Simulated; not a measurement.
Gd, pressure series

Base system: Gd in the hcp (Mg type) structure (space group P6_3/mmc, No. 194; a = 3.5658 Å, c = 5.6950 Å; ferromagnetic).

Cell and atoms are relaxed at each pressure.

Method: PBEsol (PAW; 420 eV plane waves; no SOC).

Notes on the quantities. enthalpy: H = E + PV relative to the base's energy.

| case | enthalpy | lattice parameter a |
|---|---|---|
| base | – | 3.566 Å |
| pressure −2 GPa | -0.40 eV/atom | 3.639 Å |
| pressure −1 GPa | -0.20 eV/atom | 3.601 Å |
| pressure 1.8 GPa | +0.34 eV/atom | 3.508 Å |
| pressure 60 GPa | +7.88 eV/atom | 2.807 Å |

Other magnetic orders, which the real material may have, were not ruled out. The state of the 4f shell was not checked for lower solutions. Load acts through the strain it causes; cell and atoms are relaxed under it. Stability against distortions was not tested. Competing high-pressure phases were not computed.
